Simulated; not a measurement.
# Hf: transverse stress against strain

Hf (hcp, P6_3/mmc, 22.548 Å³/atom and stress up to 0.01 GPa in the relaxed cell, c along z) under a strain ε along a direction in the basal plane (axis x), the other axes held. PBE in a plane-wave DFT program (PAW, default set), 420 eV, 21×21×12 Γ-centred mesh, Fermi-Dirac smearing 0.10 eV; ions are relaxed, or left where forces stay under 0.02 eV/Å, within the symmetry of each cell. Stress is positive for a compressed cell.

Here s stands for strain and y for stress zz.

| strain (%) | stress zz (GPa) |
|---|---|
| -3.00 | ? |
| -1.50 | 1.02 |
| -1.00 | 0.68 |
| -0.50 | 0.34 |
| 0.00 | 0.00 |
| 0.50 | -0.33 |
| 1.00 | -0.66 |
| 1.50 | -0.99 |

The 7 complete rows are fitted with a straight line, y against s. Means: s 0, y 0.009. About the means, the sum of products is -4.6900 and the sum of squares of s is 7.0000; the slope is their ratio. Least squares gives y = 0.009 - 0.6700·s. Residuals (row less fit): 0.006, 0.001, -0.004, -0.009, -0.004, 0.001, 0.006; standard error 0.006 (degrees of freedom: 5). The slope gives the elastic constant C13 = about 67 GPa.

Task: Predict the withheld y at s = -3.00 from the fit, and compare with the calculation.

Result: y = 0.009 - 0.6700 × (-3.0) = 2.019 GPa. The calculation gives 2.07 GPa, 0.051 GPa above the prediction (1.7 % of the range of y in the table). The row lies outside the fitted rows, so this is an extrapolation. From the scatter of the fitted rows alone, a prediction at this place has a standard error of 0.010 GPa, so the miss is 5.1 times that.

A polynomial of degree 2 through the 12 other runs of the series gives 2.06 there, so most of the miss is curvature that the fit leaves out. In a metal these values are sensitive to mesh and smearing; energies are taken to zero smearing, stresses follow the free energy. Rows are the converged runs of the series near zero and its far end; series whose fitted rows scatter by over a few per cent of the range, as at a crossing or softening among them, aren't shown in this form, nor equations of state whose B0' disagrees with the runs' pressures. Most that stay on the fit to the last digits aren't either.
